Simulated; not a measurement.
How the band gap of cubic perovskite PbTiO3 (cubic high-temperature phase) moves with the method

No measured value is used here.

```
level (code)         value (eV)
-------------------  ----------
BLYP        (withheld)
r²SCAN+SOC        1.88
r²SCAN0           3.70
```

### Question
What belongs in the gaps?

### Answer

- BLYP, value (eV): 1.69

Computed values are for a static lattice. Levels without +SOC have no spin–orbit coupling; where heavier elements are present it shifts gaps, mostly down, and can invert bands.  Values are at a fixed cell, not relaxed at this level and not confirmed as the measured one. Cutoffs and k meshes differ between the levels. The program's density-functional and Hartree–Fock values are scalar-relativistic unless marked +SOC, with PAW data made under PBE.
